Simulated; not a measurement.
Ag on the 1x1 (101) surface of anatase TiO2 (cut with top plane O), one in a 2x1 cell, energies for each (39.6 Å²). Energies are against an atom of fcc Ag, without zero-point or thermal terms; each row is named by its start. No converged result for: 3 more starts.

Host crystal: anatase TiO2, with a band gap (PBE, scalar-relativistic without spin-orbit coupling).

These are PBE (plane waves to 420 eV, PAW) values and carry that method's errors.

Model: 37-atom slab, 9.4 Å thick at the start under the adsorbate (thin: gaps and levels are the slab's own), 3x4x1 mesh, Fermi-Dirac 0.01 eV, dipole correction, 14 atoms held, the rest relaxed; each run with such symmetry as its start has; spin-polarised, no spin-orbit, no U, no dispersion correction.

A negative adsorption energy means that the adsorbate is more stable on the surface than in its reference. Starts that drift may end in the same place. Heights count from the host atoms within 0.3 Å of the top one. Moments of ungapped slabs depend on the mesh.

| starting site | E_ads (eV) | height (Å) | nearest host atom (Å) | neighbours by a loose cutoff (bonds to the 2 O only; each Ti is over 3 Å away) | change of the vacuum step (eV) | lateral drift (Å) | moment (μB) |
|---|---|---|---|---|---|---|---|
| over Ti at depth 1.4 Å | 2.00 | 1.28 | O 2.26 | 2 O + 4 Ti | -1.52 | 2.2 | 0.3 |
| hollow O-O-O over O at depth 4.4 Å | 2.00 | 1.26 | O 2.25 | 2 O + 4 Ti | -1.53 | 0.4 | 0.3 |
| bridge O-O-O (span 3.8 Å) | 2.00 | 1.27 | O 2.26 | 2 O + 4 Ti | -1.52 | 0.2 | 0.3 |
| bridge O-O (span 2.8 Å) | 2.00 | 1.27 | O 2.26 | 2 O + 4 Ti | -1.52 | 1.6 | 0.3 |
